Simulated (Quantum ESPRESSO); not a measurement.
## Worked example: self-consistent single point of AlP (F-43m, 2 atoms in the cell) in Quantum ESPRESSO

Computed with PBE, PseudoDojo standard norm-conserving (PBE) pseudopotentials (plane waves; Quantum ESPRESSO 7.5).

The input file:

```fortran
&control
   calculation = 'scf'
   prefix = 'scf'
   outdir = './tmp/'
   pseudo_dir = './'
   tprnfor = .true.
   tstress = .true.
/
&system
   ibrav = 2
   celldm(1) = 10.1759030605
   nat = 2
   ntyp = 2
   ecutwfc = 45
   occupations = 'smearing'
   smearing = 'fd'
   degauss = 0.0036749
/
&electrons
   conv_thr = 1.0e-11
   mixing_beta = 0.3
/
ATOMIC_SPECIES
Al    26.9815  Al.upf
P     30.9738  P.upf
ATOMIC_POSITIONS crystal
Al    0.0000000000    0.0000000000    0.0000000000
P     0.7500000000    0.7500000000    0.7500000000
K_POINTS automatic
9 9 9  0 0 0
```

Log, with long lists cut:

```
     G-vector sticks info
     --------------------
     sticks:   dense  smooth     PW     G-vecs:    dense   smooth      PW
     Sum         649     649    199                10849    10849    1893

     bravais-lattice index     =            2
     lattice parameter (alat)  =      10.1759  a.u.
     unit-cell volume          =     263.4262 (a.u.)^3
     number of atoms/cell      =            2
     number of atomic types    =            2
     number of electrons       =         8.00
     number of Kohn-Sham states=            8
     kinetic-energy cutoff     =      45.0000  Ry
     charge density cutoff     =     180.0000  Ry
     scf convergence threshold =      1.0E-11
     mixing beta               =       0.3000
     number of iterations used =            8  plain     mixing
     Exchange-correlation= PBE
                           (   1   4   3   4   0   0   0)

     crystal axes: (cart. coord. in units of alat)
               a(1) = (  -0.500000   0.000000   0.500000 )
               a(2) = (   0.000000   0.500000   0.500000 )
               a(3) = (  -0.500000   0.500000   0.000000 )

     reciprocal axes: (cart. coord. in units 2 pi/alat)
               b(1) = ( -1.000000 -1.000000  1.000000 )
               b(2) = (  1.000000  1.000000  1.000000 )
               b(3) = ( -1.000000  1.000000 -1.000000 )

     ./Al.upf
     Pseudo is Norm-conserving + core correction, Zval =  3.0
     Using radial grid of 1876 points,  6 beta functions with:

     ./P.upf
     Pseudo is Norm-conserving + core correction, Zval =  5.0
     Using radial grid of 1298 points,  6 beta functions with:

     atomic species   valence    mass     pseudopotential
     Al                3.00    26.98150     Al( 1.00)
     P                 5.00    30.97380     P ( 1.00)

     24 Sym. Ops. (no inversion) found

   Cartesian axes

     site n.     atom                  positions (alat units)
         1        Al     tau(   1) = (   0.0000000   0.0000000   0.0000000  )
         2        P      tau(   2) = (  -0.7500000   0.7500000   0.7500000  )

     number of k points=    35  Fermi-Dirac smearing, width (Ry)=  0.0037
                       cart. coord. in units 2pi/alat
        k(    1) = (   0.0000000   0.0000000   0.0000000), wk =   0.0027435
        k(    2) = (  -0.1111111   0.1111111  -0.1111111), wk =   0.0219479
        k(    3) = (  -0.2222222   0.2222222  -0.2222222), wk =   0.0219479
   [... 32 lines left out ...]

     Dense  grid:    10849 G-vectors     FFT dimensions: (  32,  32,  32)

     Initial potential from superposition of free atoms

     starting charge       7.9974, renormalised to       8.0000

     Self-consistent Calculation

     iteration #  1     ecut=    45.00 Ry     beta= 0.30
     Davidson diagonalization with overlap
     ethr =  1.00E-02,  avg # of iterations =  4.9

     total energy              =     -18.57205347 Ry
     estimated scf accuracy    <       0.09466722 Ry

     iteration #  2     ecut=    45.00 Ry     beta= 0.30
     Davidson diagonalization with overlap
     ethr =  1.18E-03,  avg # of iterations =  1.1

     total energy              =     -18.57090196 Ry
     estimated scf accuracy    <       0.02579059 Ry

     iteration #  3     ecut=    45.00 Ry     beta= 0.30
     Davidson diagonalization with overlap
     ethr =  3.22E-04,  avg # of iterations =  2.1

     total energy              =     -18.57366041 Ry
     estimated scf accuracy    <       0.00272035 Ry

   [... 6 blocks of this kind left out ...]

     iteration # 10     ecut=    45.00 Ry     beta= 0.30
     Davidson diagonalization with overlap
     ethr =  4.44E-13,  avg # of iterations =  2.4

     total energy              =     -18.57385555 Ry
     estimated scf accuracy    <          6.6E-11 Ry

     iteration # 11     ecut=    45.00 Ry     beta= 0.30
     Davidson diagonalization with overlap
     ethr =  4.44E-13,  avg # of iterations =  2.0

     End of self-consistent calculation

          k = 0.0000 0.0000 0.0000 (  1363 PWs)   bands (ev):

    -6.3157   5.4371   5.4371   5.4371   9.0765  10.0525  10.0525  10.0525

          k =-0.1111 0.1111-0.1111 (  1351 PWs)   bands (ev):

    -6.1727   4.4091   5.3124   5.3124   9.3907  10.2938  10.2938  10.5310

   [... 33 blocks of this kind left out ...]

     the Fermi energy is     6.2232 ev

!    total energy              =     -18.57385555 Ry
     estimated scf accuracy    <          1.8E-12 Ry
     smearing contrib. (-TS)   =      -0.00000000 Ry
     internal energy E=F+TS    =     -18.57385555 Ry

     The total energy is F=E-TS. E is the sum of the following terms:
     one-electron contribution =       3.66582235 Ry
     hartree contribution      =       1.78827926 Ry
     xc contribution           =      -6.34467256 Ry
     ewald contribution        =     -17.68328459 Ry

     convergence has been achieved in  11 iterations

     Forces acting on atoms (cartesian axes, Ry/au):

     atom    1 type  1   force =     0.00000000    0.00000000    0.00000000
     atom    2 type  2   force =     0.00000000    0.00000000   -0.00000000

     Total force =     0.000000     Total SCF correction =     0.000000

          total   stress  (Ry/bohr**3)                   (kbar)     P=       63.39
   0.00043092  -0.00000000  -0.00000000           63.39       -0.00       -0.00
  -0.00000000   0.00043092  -0.00000000           -0.00       63.39       -0.00
  -0.00000000  -0.00000000   0.00043092           -0.00       -0.00       63.39

   JOB DONE.
```

The run converged in 11 iterations.

The starting cell comes from a database of computed structures (which also holds hypothetical and non-ambient phases and stackings), without a prior relaxation at this level. Its lattice was rescaled by a random factor within 2.5 % of one. With a pressure of about 6 GPa the cell is away from its equilibrium volume at this level.
